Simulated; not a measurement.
Start from Os in the hcp (Mg type) structure (space group P6_3/mmc, No. 194; a = 2.755 Å, c = 4.344 Å). Axes: x lies along a and z along c of the hexagonal cell.

Method: Kohn–Sham DFT with the PBE functional, run with PAW and 420 eV plane waves, spin-orbit coupling left out, earlier PAW set.

Now apply this change: a free-standing slab of 6 layers (6 atoms, 1 a layer) is cut normal to the z axis, with 15 Å of vacuum and the in-plane cell held at bulk.

Task: What happens to the change of the spacing d23 from its bulk value of 2.172 Å and excess energy per area of both faces?

Result: The change of the spacing d23 from its bulk value of 2.172 Å comes out as -0.3 %; the excess energy per area of both faces (slab less bulk energy over the cell's area: twice a surface energy) is 5.9 J/m² (uncertain by up to 0.1 J/m²).

The excess energy carries the mismatch between the slab's and the bulk's meshes. No phonon test of stability was made. The final runs are not spin-polarised.
